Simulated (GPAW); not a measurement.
Worked example: self-consistent single point of Si (Fd-3m, 2 atoms in the cell) in GPAW

Level of theory: PBEsol, GPAW PAW datasets PBEsol (made by gpaw-setup) (plane waves; GPAW).

The input file:

```python
from ase import Atoms
from ase.units import GPa
from gpaw import GPAW, PW, FermiDirac

atoms = Atoms(['Si', 'Si'],
              cell=[[0.000000, 2.707354, 2.707354],
                    [2.707354, 0.000000, 2.707354],
                    [2.707354, 2.707354, 0.000000]],
              positions=[[0.000000, 0.000000, 0.000000],
                         [1.353677, 1.353677, 1.353677]],
              pbc=True)

calc = GPAW(mode=PW(600),
            xc='PBEsol',
            kpts={'size': (8, 8, 8), 'gamma': True},
            occupations=FermiDirac(0.01),
            nbands=-4,
            convergence={'forces': 0.001, 'bands': -2},
            symmetry={'symmorphic': False, 'tolerance': 0.0005},
            maxiter=120,
            txt='-')

atoms.calc = calc

energy = atoms.get_potential_energy()
print('Energy (eV):', round(energy, 6))
forces = atoms.get_forces()
print('Forces (eV/Ang):')
print(forces.round(5))
stress = atoms.get_stress()
print('Stress (GPa, Voigt):', (stress / GPa).round(4))
```

The program printed (abridged):

```
Input parameters:
  convergence: {bands: -2,
                forces: 0.001}
  kpts: {gamma: True,
         size: (8, 8, 8)}
  maxiter: 120
  mode: {ecut: 600.0,
         name: pw}
  nbands: -4
  occupations: {fixmagmom: False,
                name: fermi-dirac,
                width: 0.01}
  symmetry: {symmorphic: False,
             tolerance: 0.0005}
  xc: PBEsol

species:
  Si:
    name: Silicon
    Z: 14.0
    valence: 4
    core: 10
    charge: 0.0
    file: Si.PBEsol.gz

    # Using partial waves for Si as LCAO basis

Reference energy: -15743.393420  # eV

Spin-paired calculation

Convergence criteria:
 Maximum [total energy] change in last 3 cyles: 0.0005 eV / valence electron
 Maximum integral of absolute [dens]ity change: 0.0001 electrons / valence electron
 Maximum integral of absolute [eigenst]ate change: 4e-08 eV^2 / valence electron
 Maximum change in the atomic [forces] across last 2 cycles: 0.001 eV/Ang OR
Maximum error relative to the maximum force is below inf
 Maximum number of scf [iter]ations: 120

Symmetries present (total): 48
Symmetries with fractional translations: 24
512 k-points: 8 x 8 x 8 Monkhorst-Pack grid + [1/16,1/16,1/16]
29 k-points in the irreducible part of the Brillouin zone
       k-points in crystal coordinates                weights
   0:     0.00000000    0.00000000    0.00000000          1/512
   1:     0.12500000    0.12500000    0.00000000          6/512
   2:     0.12500000    0.12500000    0.12500000          8/512
   [... 7 lines left out ...]
          ...
  28:     0.50000000    0.50000000    0.50000000          4/512

Wave functions: Plane wave expansion
  Cutoff energy: 600.000 eV
  Number of coefficients (min, max): 1298, 1363
  Pulay-stress correction: 0.000000 eV/Ang^3 (de/decut=0.000000)

Occupation numbers: Fermi-Dirac:
  width: 0.0100  # eV

Eigensolver

Densities:
  Coarse grid: 24*24*24 grid
  Fine grid: 48*48*48 grid
  Total Charge: 0.000000

Density mixing:
  Method: separate
  Backend: pulay
  Linear mixing parameter: 0.05
  old densities: 5
  Damping of long wavelength oscillations: 50

Hamiltonian:
  XC and Coulomb potentials evaluated on a 48*48*48 grid
  External potential:
    NoExternalPotential

XC parameters: PBEsol with 2 nearest neighbor stencil

Number of atoms: 2
Number of atomic orbitals: 8
Number of bands in calculation: 8
Number of valence electrons: 8
Bands to converge: 6

Density initialized from atomic densities
  8 bands from LCAO basis set

Atomic positions and initial magnetic moments

Positions:
   0 Si     0.000000    0.000000    0.000000    ( 0.0000,  0.0000,  0.0000)
   1 Si     1.353677    1.353677    1.353677    ( 0.0000,  0.0000,  0.0000)

Unit cell:
           periodic     x           y           z      points  spacing
  1. axis:    yes    0.000000    2.707354    2.707354    24     0.1303
  2. axis:    yes    2.707354    0.000000    2.707354    24     0.1303
  3. axis:    yes    2.707354    2.707354    0.000000    24     0.1303

  Lengths:   3.828777   3.828777   3.828777
  Angles:   60.000000  60.000000  60.000000

Effective grid spacing dv^(1/3) = 0.1421

     iter     time        total  log10-change:
                         energy   eigst   dens  force
iter:   1 --:--:--   -11.611509   +0.64
iter:   2 --:--:--   -11.605977   -0.71  -0.80
iter:   3 --:--:--   -11.826891   -0.83  -0.81
iter:   4 --:--:--   -11.522023   -1.79  -0.69
iter:   5 --:--:--   -11.510137   -2.70  -1.23
iter:   6 --:--:--   -11.474300   -2.27  -1.30
iter:   7 --:--:--   -11.473870   -3.32  -2.29
iter:   8 --:--:--   -11.473935c  -3.84  -3.00
iter:   9 --:--:--   -11.473881c  -4.41  -2.70
iter:  10 --:--:--   -11.473879c  -4.91  -3.28
iter:  11 --:--:--   -11.473879c  -5.39  -3.46
iter:  12 --:--:--   -11.473878c  -5.89  -3.60
iter:  13 --:--:--   -11.473878c  -6.36  -5.16c
iter:  14 --:--:--   -11.473878c  -6.93  -5.39c
iter:  15 --:--:--   -11.473878c  -7.40c -5.45c
iter:  16 --:--:--   -11.473878c  -7.80c -5.49c -16.63c

Converged after 16 iterations.

Dipole moment: (-2.950631, -2.950631, -2.950631) |e|*Ang

Energy contributions relative to reference atoms: (reference = -15743.393420)

Kinetic:        +16.276790
Potential:      -14.313777
External:        +0.000000
XC:             -13.412423
Entropy (-ST):   -0.000000
Local:           -0.024468
SIC:             +0.000000
--------------------------
Free energy:    -11.473878
Extrapolated:   -11.473878

Showing only first 2 kpts
 Kpt  Band  Eigenvalues  Occupancy
  0     2      5.35134    2.00000
  0     3      5.35134    2.00000
  0     4      7.87544    0.00000
  0     5      7.87544    0.00000

  1     2      4.52464    2.00000
  1     3      4.52464    2.00000
  1     4      7.29659    0.00000
  1     5      9.03754    0.00000

Fermi level: 5.64409

Gap: 0.494 eV
Transition (v -> c):
  (s=0, k=0, n=3, [0.00, 0.00, 0.00]) -> (s=0, k=12, n=4, [0.38, 0.38, 0.00])
Direct/indirect transitions are different
Direct gap: 2.524 eV
Transition at: (s=0, k=0, n=3, [0.00, 0.00, 0.00])
Energy (eV): -11.473878

Forces in eV/Ang:
  0 Si   -0.00000    0.00000   -0.00000
  1 Si    0.00000   -0.00000   -0.00000

Stress tensor:
    -0.007942     0.000000    -0.000000
     0.000000    -0.007942    -0.000000
    -0.000000    -0.000000    -0.007942
Stress (GPa, Voigt): [-1.2725 -1.2725 -1.2725 -0.     -0.      0.    ]
```

The run converged in 16 iterations. GPAW prints stress with tension positive.

The starting cell has typed, rounded lattice constants, without a prior relaxation at this level. Its lattice was rescaled by up to half a per cent.
